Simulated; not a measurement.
Given:

```yaml
crystal:
  lattice:
    - [0.01804, 3.16573, 3.16573]
    - [3.16573, 0.01804, 3.16573]
    - [3.18377, 3.18377, 0.00000]
  atoms:
    - { symbol: Ba, position: [0.00000, 0.00000, 0.00000] }
    - { symbol: S, position: [0.50000, 0.50000, 0.50000] }
```

No spin polarisation.

Method: PBEsol/PAW, no SOC. Settings: 9×9×9 k-points, 0.05 eV Fermi–Dirac smearing.

### Question
Predict the band gap.

### Answer
2.02 eV.

### Question
What is the computed space group?

### Answer
Immm (No. 71).

The cells carry an imposed strain or load. No phonon test of stability was made. The cell was made from BaS in the rock salt structure (space group Fm-3m, No. 225) by this change: tensor shear ε_xy = +0.57 %.
